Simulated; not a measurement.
Corundum In2O3 (high-pressure phase) was calculated with PBE (plane waves, PAW).

Settings: plane-wave cutoff 500 eV, scalar-relativistic PAW data made under PBE.

Computed at the level's own relaxed cell.

Give the computed equilibrium volume per atom, lattice constant a and lattice parameter c.


- equilibrium volume per atom = 13.24 Å³/atom
- lattice constant a = 5.576 Å
- lattice parameter c = 14.753 Å

Spin–orbit coupling is not included.

Static lattice: no zero-point or thermal effects.
